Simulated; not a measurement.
Base system: ZnSiP₂ in the chalcopyrite structure (space group I-42d, No. 122; a = 5.3529 Å, c = 10.4456 Å).

It is then changed as follows: every Si is replaced by Sn; the structure is relaxed again.

Levels (PAW, earlier PAW set): PBEsol (420 eV, scalar-relativistic without spin-orbit coupling); r2SCAN (500 eV, no spin-orbit coupling); HSE06 (420 eV, without spin-orbit coupling); PBEsol+SOC (420 eV, with spin-orbit coupling).

One geometry, relaxed with PBEsol, under each level:

The valence-band top lists the three highest levels at Γ (Kramers pairs under SOC), from the VBM.

```json
[
 {"level": "PBEsol", "band gap": "0.79 eV", "lowest conduction level above the VBM at special points": "Γ 0.79 eV; X 1.03 eV; M 1.23 eV; G 1.39 eV", "valence-band top at Γ": "0.00, 0.00, -0.01 eV", "electron mass": "0.070 mₑ along c, 0.065 mₑ across (at Γ)", "pressure": "0.00 GPa"},
 {"level": "r2SCAN", "band gap": "___", "lowest conduction level above the VBM at special points": "___", "valence-band top at Γ": "–", "electron mass": "–", "pressure": "___"},
 {"level": "HSE06", "band gap": "1.71 eV", "lowest conduction level above the VBM at special points": "Γ 1.71 eV; X 1.88 eV; M 1.97 eV", "valence-band top at Γ": "–", "electron mass": "–", "pressure": "–"},
 {"level": "PBEsol+SOC", "band gap": "0.77 eV", "lowest conduction level above the VBM at special points": "Γ 0.77 eV; X 1.01 eV; M 1.20 eV; G 1.35 eV", "valence-band top at Γ": "0.00, -0.01, -0.09 eV", "electron mass": "0.070 mₑ along c, 0.065 mₑ across (at Γ)", "pressure": "-0.05 GPa"}
]
```

Question: Give the withheld r2SCAN results.

Answer: 
- r2SCAN, band gap: 1.29 eV
- r2SCAN, lowest conduction level above the VBM at special points: Γ 1.29 eV; X 1.43 eV; M 1.57 eV; G 1.77 eV
- r2SCAN, pressure: 0.98 GPa

Single points use the geometry relaxed with PBEsol. Their cutoffs differ, which shifts pressures a little. Differences between runs with and without spin-orbit coupling are approximate. Effective masses come from finite differences of ±0.01 Å⁻¹. Stability against distortions was not tested.
